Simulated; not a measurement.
# C interstitial in metastable 2H silicon carbide

Computed with PBE, PAW (plane waves to 420 eV). Cell: 96 sites, 3×2×2; final energies on a 2×2×2 shifted mesh. Site at the start: void with 1C3Si nearest. Finite-size correction: monopole term and site-potential alignment. Dielectric constants: PBE linear response of the host. Host gap at this level: 2.31 eV. Finite-size and sampling errors can reach tenths of an eV here. The semilocal functional narrows the gap, so deep levels can fall outside it. Spin–orbit coupling is left out. Each state is the lowest found from its start.

Formation energies E_f are given with the Fermi level at the valence-band maximum. Chemical conditions: C-rich (Δμ(C) = 0.00 eV; only phases computed here count, gases as isolated molecules at 0 K); Si-rich (Δμ(C) = -0.40 eV; only phases computed here count, gases as isolated molecules at 0 K). Reference phases: C: graphite.

The name describes the start; the neighbours show where the added atom ended.

```tsv
charge	moment (μB)	largest move off a lattice site (Å)	neighbours of the added atom at the end (Å)	image correction with alignment (eV)	E_f, C-rich (eV)	E_f, Si-rich (eV)	above the lowest spin state (eV)
+2	not spin-polarised	0.56	C 1.27, Si 1.87, Si 1.89	0.89	4.95	5.35	0.00
+1	1.0	0.62	C 1.31, Si 1.83, Si 1.83	0.27	5.30	5.70	0.00
0	not spin-polarised	0.67	C 1.35, Si 1.79, Si 1.80	0.00	6.45	6.85	0.00
0	0.0	0.67	C 1.35, Si 1.79, Si 1.80	0.00	6.45	6.85	0.00
```

Starting moments that weren't kept: charge 0 began with 2 μB and ended with 0.0.

No other site or start that was run ended lower by more than 0.1 eV.

Transition levels above the valence-band maximum: ε(+2/+1) = 0.35 eV; ε(+1/0) = 1.15 eV. On the lower envelope of the bound states, inside the gap: (+2/+1) at 0.35 eV; (+1/0) at 1.15 eV.

Flagged in the runs: a host whose relaxation on this sampling wasn't shown to rest, a strain field that reaches the edge of the cell.
